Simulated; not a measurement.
Worked calculations on one periodic cell of amorphous Si24O47Cl2: Si24O47Cl2, 73 atoms, volume 1127.1 Å³, made by a melt-quench on the CHGNet potential and relaxed with DFT. Oxygen atoms were pushed apart under 1.9 Å during the dynamics, to hinder bonds among them. It is a model cell: composition and starting density were chosen by hand, and all elements were melted together. Cycles of charging were run to anneal it. The numbers are results of PBE, scalar-relativistic without spin-orbit coupling (plane waves to 420 eV, PAW), not measurements. Sampling: a 2×2×2 Γ-centred mesh; Fermi-Dirac width 0.02 eV; no spin polarisation. Its volume was relaxed, its shape was held as a cube, and it stands at a mean pressure of 0.0 GPa with stress components up to 1.7 GPa; the relaxation ran on the zone centre alone. Its density went from a set 2.21 to 2.21 g/cm³. The cell is small and was quenched far faster than a real film, so it is one sample of the glass.

**Question.** Count formal charges (Si +4, O -2, Cl -1). What does the count lead one to expect at the Fermi level, and what does the calculation give?

**Answer.** 24 × (+4) + 47 × (-2) + 2 × (-1) = 0. The charges balance, so the anion-derived valence states can be full and a gap can open. On this mesh the highest filled and lowest empty level lie 5.12 eV apart, the PBE gap of this cell, with a localised state at one edge or both.

Four energies for a hole at PBE on the zone centre alone (charged cells in a uniform background, spin-polarised): neutral at the neutral geometry -44164.076 eV; charged at the neutral geometry -44164.995 eV; charged and relaxed -44165.116 eV; neutral at the charged geometry -44163.812 eV.

**Question.** Find the two relaxation energies and their sum, the reorganisation energy.

**Answer.** On charging: -44164.995 − (-44165.116) = 0.121 eV. On discharging: -44163.812 − (-44164.076) = 0.264 eV. The sum is 0.385 eV. The carrier's level spreads over 9 of the 73 atoms' worth, so it counts as partly localised, most on one Cl atom with neighbours Si 2.00 Å (neutral geometry). The values are uncorrected: the image energy of a point charge in this cell, 2.84 × 14.40 / (2 × 10.4) = 2.0 eV before screening, is screened by electrons alone at the fixed geometry and by ions too after relaxing, and the carrier can be spread before it relaxes, so the charging term can be off by up to that value times 1/ε∞, which in silica is more than the term itself. The discharging term compares two neutral cells, so the image energy touches it only through the relaxed geometry. PBE's self-interaction favours spread-out carriers, so a hybrid can localise more.
